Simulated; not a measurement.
## Element substitutions in SrMoO3

The parent structure is SrMoO3 (space group I4/mcm, No. 140; a = 5.584 Å, c = 7.904 Å; a cell from a computed database, its experimental status unchecked).

Each row replaces one element on all its sites; cell and atoms are relaxed.

Level of theory: PBEsol/PAW, no spin-orbit coupling.

```csv
variant,c/a ratio,volume per atom
base,1.416,12.32 Å³
O → S,1.564,20.18 Å³
O → Te,1.754,28.87 Å³
Mo → Zr,___,___
```

Problem. What belongs in the blanks?

Solution. 
- Mo → Zr, c/a ratio: 1.451
- Mo → Zr, volume per atom: 13.69 Å³

Whether these cells are dynamically stable was not tested. As relaxed here, SrMoS3 and SrMoTe3 are hypothetical phases, not in the database extracts checked. For SrZrO3 in this form, whether it has been made was not checked. No Hubbard U is applied, and correlation can decide whether such a compound is a metal. All final runs are without spin polarisation. SrMoTe3 changed shape or symmetry markedly on relaxing and may have left the parent's structure type. SrMoS3 and SrMoTe3 have a high density of states at the Fermi level and may be magnetic at this level.
